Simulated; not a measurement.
Start from AlCu (space group C2/m, No. 12).

```
CELL_PARAMETERS angstrom
      5.97605    -2.03048     0.00000
      5.97605     2.03048     0.00000
     -3.90277     0.00000     5.60677
ATOMIC_POSITIONS crystal
  Cu 0.00000 0.00000 0.00000
  Cu 0.25813 0.25813 0.23902
  Cu 0.74187 0.74187 0.76098
  Cu 0.10932 0.10932 0.77239
  Cu 0.89068 0.89068 0.22761
  Al 0.50000 0.50000 0.50000
  Al 0.15535 0.15535 0.45983
  Al 0.84465 0.84465 0.54017
  Al 0.37751 0.37751 0.99422
  Al 0.62249 0.62249 0.00578
```

Cartesian axes are those of the cell as printed.

All numbers come from plane-wave PAW DFT at the PBEsol level (unnamed code 420 eV), scalar-relativistic without spin-orbit coupling.

For the base:

- Pressure: 0.0 GPa

Perturbation: a pure shear with ε_xz = ε_zx = 0.0149; the atoms relax in the strained cell.

**Question.** Estimate the effect on the energy relative to the base.

**Answer.** The energy goes up by 2.6 meV/atom.

**Question.** Estimate the effect on the pressure.

**Answer.** The pressure (mean of the normal stresses, compression positive) is still 0.0 GPa.

**Question.** How does this affect the largest internal atomic displacement?

**Answer.** The largest internal atomic displacement comes out as 0.032 Å.

Without a gap, meshes like the base's 12×12×9 leave anisotropic stresses uncertain by several tenths of a GPa, and small strain energies with them. Whether these cells are dynamically stable was not tested. The final runs are not spin-polarised.
